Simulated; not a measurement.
The reference is TaN (space group P-6m2, No. 187; a = 2.936 Å, c = 2.885 Å).

Calculations: Kohn–Sham DFT with the r2SCAN functional, run with PAW and 500 eV plane waves, no SOC, earlier PAW set.

Before the change:

| Property | Value |
|---|---|
| Band gap | zero |
| Volume per atom | 10.77 Å³ |

Now apply this change: a hydrostatic pressure of 1.8 GPa.

Problem. How does this affect the band gap?

Solution. The band gap stays zero.

Problem. Estimate the effect on the volume per atom.

Solution. The volume per atom shrinks by 0.05 Å³ to 10.72 Å³.

The mesh was chosen for an insulator and is coarse for the gapless case. Spin-orbit coupling, missing from the scalar runs, can matter with Ta. Load acts through the strain it causes; cell and atoms are relaxed under it. Whether these cells are dynamically stable was not tested. The final runs are not spin-polarised. This is not the structure that TaN has at room temperature and ambient pressure. A zero or small gap of TaN can be the functional's error rather than a property of the material.
